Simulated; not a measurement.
The reference is HfO2 (space group P4_2/nmc, No. 137).

```xyz
6
Lattice="3.6044 0.0000 0.0000 0.0000 3.6044 0.0000 0.0000 0.0000 5.2643" Properties=species:S:1:pos:R:3 pbc="T T T"
Hf     0.0000     0.0000     0.0000
Hf     1.8022     1.8022     2.6321
O      0.0000     1.8022     1.0173
O      0.0000     1.8022     3.6494
O      1.8022     0.0000     1.6149
O      1.8022     0.0000     4.2470
```

Cartesian axes are those of the cell as printed.

The values are results of PBE (plane waves to 420 eV, PAW, spin-orbit coupling left out), not measurements.

Modification: tensor shear ε_yz = +0.66 % (engineering shear γ = 0.0132); the atoms relax in the strained cell.

**Question.** How does this affect the largest internal atomic displacement and stress?

**Answer.** The largest internal atomic displacement comes out as 0.021 Å; the stress (xx, yy, zz, yz, xz, xy; compression positive) comes out as (0.02, 0.13, 0.10, -0.03, 0.00, 0.00) GPa.

No phonon test of stability was made. This is not the structure that HfO2 has at room temperature and ambient pressure.

The program is a code for electronic structure.
